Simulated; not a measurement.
## CH3 on monolayer 1H MoS2, one in a 3x3 cell, started at the site 'bridge S-S (span 3.2 Å)'

Host crystal: monolayer 1H MoS2, with a band gap (PBE, scalar-relativistic without spin-orbit coupling).

These are r2SCAN, at the PBE geometry and the start's symmetry (plane waves to 500 eV, PAW) values and carry that method's errors.

Model: 31-atom slab, 2x2x1 mesh, Fermi-Dirac 0.01 eV, dipole correction, single point; on the structure that PBE left under its start's symmetry; spin-polarised, no spin-orbit, no U, no dispersion correction. The starting moment vanished. With an odd number of electrons (241), a cell without a moment has a partly filled band, which the 2x2x1 mesh samples only coarsely, so the adsorption energy and the zero moment are provisional. The program's check for a lower electronic state was not made. At the end it is bonded to S. In PBE it is, or lies within 0.03 eV of, the lowest of the starts that converged; the order may differ at this level.

adsorption energy against CH4(g) − ½ H2(g) at the same level: 2.10 eV
change of the step from the bottom to the top vacuum level, against the clean slab: -0.93 eV
height of the binding atom over the mean of the host atoms within 0.3 Å of the top one: 1.699 Å
magnetic moment of the cell: 0.00 μB
nearest host atoms of the binding atom: S at 1.80 Å, S at 3.62 Å, S at 3.62 Å
note: in the relaxation the adsorbate left its starting site by 1.6 Å
cost: very roughly 17 core-minutes

A negative adsorption energy means that the adsorbate is more stable on the surface than in its reference.
